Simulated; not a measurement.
Defect: interstitial H in RbCl (Fm-3m), charge state +1. All values below come from PBE, PAW (plane waves to 420 eV).

Settings: 64 host sites, the relaxed PBE lattice, the Γ point alone, smearing 0.01 eV, spin-restricted, no image-charge correction. Static, classical nuclei. The charge state is imposed; whether it is stable for some Fermi level was not computed. Sites that were not tried may lie lower.

Barriers: single points on a 2×2×2 k-point mesh shifted by half a step at the bands' geometries.

Relaxed starting cell (atoms counted from 1):

```yaml
crystal:
  lattice:
    - [13.39292, 0.00000, 0.00000]
    - [0.00000, 13.39292, 0.00000]
    - [0.00000, 0.00000, 13.39292]
  atoms:
    - { symbol: Rb, position: [0.97111, 0.03008, 0.00092] }
    - { symbol: Rb, position: [0.99585, 0.00531, 0.50092] }
    - { symbol: Rb, position: [0.00350, 0.50098, 0.00096] }
    - { symbol: Rb, position: [0.00113, 0.50336, 0.50098] }
    - { symbol: Rb, position: [0.50020, 0.99763, 0.00094] }
    - { symbol: Rb, position: [0.49780, 0.00002, 0.50094] }
    - { symbol: Rb, position: [0.50690, 0.49424, 0.00096] }
    - { symbol: Rb, position: [0.50207, 0.49908, 0.50098] }
    - { symbol: Cl, position: [0.20859, 0.95924, 0.00086] }
    - { symbol: Cl, position: [0.24651, 0.99711, 0.50092] }
    - { symbol: Cl, position: [0.25240, 0.48920, 0.00098] }
    - { symbol: Cl, position: [0.25109, 0.49769, 0.50097] }
    - { symbol: Cl, position: [0.73856, 0.00303, 0.00096] }
    - { symbol: Cl, position: [0.74708, 0.00171, 0.50095] }
    - { symbol: Cl, position: [0.75652, 0.50715, 0.00096] }
    - { symbol: Cl, position: [0.75201, 0.50263, 0.50096] }
    - { symbol: Rb, position: [0.99830, 0.25612, 0.25360] }
    - { symbol: Rb, position: [0.99830, 0.25612, 0.74833] }
    - { symbol: Rb, position: [0.00537, 0.75593, 0.25854] }
    - { symbol: Rb, position: [0.00537, 0.75599, 0.74339] }
    - { symbol: Rb, position: [0.49866, 0.24926, 0.25210] }
    - { symbol: Rb, position: [0.49866, 0.24928, 0.74979] }
    - { symbol: Rb, position: [0.50555, 0.74890, 0.25363] }
    - { symbol: Rb, position: [0.50552, 0.74892, 0.74834] }
    - { symbol: Cl, position: [0.24792, 0.24393, 0.24786] }
    - { symbol: Cl, position: [0.24793, 0.24397, 0.75401] }
    - { symbol: Cl, position: [0.25445, 0.74677, 0.24748] }
    - { symbol: Cl, position: [0.25444, 0.74677, 0.75443] }
    - { symbol: Cl, position: [0.74903, 0.25213, 0.24923] }
    - { symbol: Cl, position: [0.74902, 0.25215, 0.75268] }
    - { symbol: Cl, position: [0.75726, 0.75324, 0.24788] }
    - { symbol: Cl, position: [0.75724, 0.75323, 0.75403] }
    - { symbol: Rb, position: [0.24521, 0.99581, 0.25850] }
    - { symbol: Rb, position: [0.24522, 0.99585, 0.74334] }
    - { symbol: Rb, position: [0.25225, 0.49564, 0.25362] }
    - { symbol: Rb, position: [0.25223, 0.49566, 0.74833] }
    - { symbol: Rb, position: [0.74505, 0.00286, 0.25361] }
    - { symbol: Rb, position: [0.74504, 0.00287, 0.74832] }
    - { symbol: Rb, position: [0.75189, 0.50250, 0.25213] }
    - { symbol: Rb, position: [0.75188, 0.50251, 0.74979] }
    - { symbol: Cl, position: [0.99615, 0.00503, 0.24744] }
    - { symbol: Cl, position: [0.99613, 0.00506, 0.75439] }
    - { symbol: Cl, position: [0.00263, 0.50783, 0.24789] }
    - { symbol: Cl, position: [0.00261, 0.50785, 0.75404] }
    - { symbol: Cl, position: [0.49335, 0.99852, 0.24787] }
    - { symbol: Cl, position: [0.49335, 0.99855, 0.75402] }
    - { symbol: Cl, position: [0.50152, 0.49962, 0.24924] }
    - { symbol: Cl, position: [0.50152, 0.49965, 0.75270] }
    - { symbol: Rb, position: [0.24702, 0.25085, 0.00094] }
    - { symbol: Rb, position: [0.24940, 0.24841, 0.50093] }
    - { symbol: Rb, position: [0.27947, 0.72176, 0.00099] }
    - { symbol: Rb, position: [0.25471, 0.74645, 0.50097] }
    - { symbol: Rb, position: [0.74360, 0.25753, 0.00094] }
    - { symbol: Rb, position: [0.74847, 0.25268, 0.50097] }
    - { symbol: Rb, position: [0.75036, 0.75413, 0.00095] }
    - { symbol: Rb, position: [0.75276, 0.75175, 0.50096] }
    - { symbol: Cl, position: [0.99812, 0.26263, 0.00096] }
    - { symbol: Cl, position: [0.99944, 0.25409, 0.50096] }
    - { symbol: Cl, position: [0.04207, 0.79268, 0.00093] }
    - { symbol: Cl, position: [0.00405, 0.75465, 0.50098] }
    - { symbol: Cl, position: [0.49399, 0.24461, 0.00095] }
    - { symbol: Cl, position: [0.49852, 0.24914, 0.50095] }
    - { symbol: Cl, position: [0.51202, 0.74873, 0.00098] }
    - { symbol: Cl, position: [0.50349, 0.75005, 0.50099] }
    - { symbol: H, position: [0.12534, 0.87596, 0.00089] }
```
Cell charge +1.

End state 1 differs by these moves (Å; atoms that move under 0.08 Å are left out):

```json
[
 {"atom": "1", "element": "Rb", "Δx": "0.28", "Δy": "-0.46", "Δz": "-0.06"},
 {"atom": "3", "element": "Rb", "Δx": "-0.09", "Δy": "-0.07", "Δz": "0.04"},
 {"atom": "5", "element": "Rb", "Δx": "0.09", "Δy": "-0.02", "Δz": "-0.06"},
 {"atom": "6", "element": "Rb", "Δx": "0.06", "Δy": "0.04", "Δz": "-0.06"},
 {"atom": "9", "element": "Cl", "Δx": "0.55", "Δy": "0.00", "Δz": "-0.55"},
 {"atom": "10", "element": "Cl", "Δx": "0.04", "Δy": "0.08", "Δz": "-0.15"},
 {"atom": "12", "element": "Cl", "Δx": "-0.02", "Δy": "0.13", "Δz": "0.09"},
 {"atom": "13", "element": "Cl", "Δx": "0.15", "Δy": "-0.08", "Δz": "-0.04"},
 {"atom": "15", "element": "Cl", "Δx": "-0.09", "Δy": "-0.13", "Δz": "0.02"},
 {"atom": "17", "element": "Rb", "Δx": "0.00", "Δy": "-0.09", "Δz": "-0.05"},
 {"atom": "19", "element": "Rb", "Δx": "-0.11", "Δy": "-0.09", "Δz": "-0.02"},
 {"atom": "20", "element": "Rb", "Δx": "-0.18", "Δy": "0.00", "Δz": "0.18"},
 {"atom": "22", "element": "Rb", "Δx": "0.05", "Δy": "0.09", "Δz": "0.00"},
 {"atom": "24", "element": "Rb", "Δx": "0.02", "Δy": "0.09", "Δz": "0.11"},
 {"atom": "26", "element": "Cl", "Δx": "0.02", "Δy": "0.25", "Δz": "-0.06"},
 {"atom": "27", "element": "Cl", "Δx": "-0.07", "Δy": "0.03", "Δz": "0.21"},
 {"atom": "28", "element": "Cl", "Δx": "-0.07", "Δy": "0.61", "Δz": "0.52"},
 {"atom": "31", "element": "Cl", "Δx": "-0.10", "Δy": "-0.04", "Δz": "0.09"},
 {"atom": "32", "element": "Cl", "Δx": "-0.10", "Δy": "0.02", "Δz": "0.02"},
 {"atom": "33", "element": "Rb", "Δx": "0.06", "Δy": "0.02", "Δz": "-0.09"},
 {"atom": "34", "element": "Rb", "Δx": "0.06", "Δy": "0.46", "Δz": "-0.28"},
 {"atom": "36", "element": "Rb", "Δx": "-0.04", "Δy": "0.07", "Δz": "0.09"},
 {"atom": "37", "element": "Rb", "Δx": "0.06", "Δy": "-0.04", "Δz": "-0.06"},
 {"atom": "41", "element": "Cl", "Δx": "0.09", "Δy": "-0.09", "Δz": "-0.04"},
 {"atom": "42", "element": "Cl", "Δx": "0.09", "Δy": "0.00", "Δz": "-0.09"},
 {"atom": "43", "element": "Cl", "Δx": "-0.02", "Δy": "-0.11", "Δz": "0.07"},
 {"atom": "46", "element": "Cl", "Δx": "0.04", "Δy": "0.09", "Δz": "-0.09"},
 {"atom": "48", "element": "Cl", "Δx": "-0.07", "Δy": "0.11", "Δz": "0.02"},
 {"atom": "50", "element": "Rb", "Δx": "0.00", "Δy": "0.12", "Δz": "-0.08"},
 {"atom": "51", "element": "Rb", "Δx": "-0.40", "Δy": "0.00", "Δz": "0.40"},
 {"atom": "52", "element": "Rb", "Δx": "-0.07", "Δy": "0.10", "Δz": "0.01"},
 {"atom": "53", "element": "Rb", "Δx": "0.08", "Δy": "-0.12", "Δz": "0.00"},
 {"atom": "55", "element": "Rb", "Δx": "-0.01", "Δy": "-0.10", "Δz": "0.07"},
 {"atom": "57", "element": "Cl", "Δx": "0.06", "Δy": "-0.25", "Δz": "-0.02"},
 {"atom": "59", "element": "Cl", "Δx": "-0.52", "Δy": "-0.61", "Δz": "0.07"},
 {"atom": "60", "element": "Cl", "Δx": "-0.02", "Δy": "-0.02", "Δz": "0.10"},
 {"atom": "63", "element": "Cl", "Δx": "-0.21", "Δy": "-0.03", "Δz": "0.07"},
 {"atom": "64", "element": "Cl", "Δx": "-0.09", "Δy": "0.04", "Δz": "0.10"},
 {"atom": "65", "element": "H", "Δx": "1.66", "Δy": "0.00", "Δz": "-1.66"}
]
```

**Question.** What forward and backward barriers to end state 1 does PBE, PAW give?

**Answer.** forward 0.39 eV, backward 0.39 eV; at the saddle point atom 65 has neighbours Cl at 1.32 Å. The saddle point's order was not checked, and it lies on a symmetry element of the cell, where a band can be held.
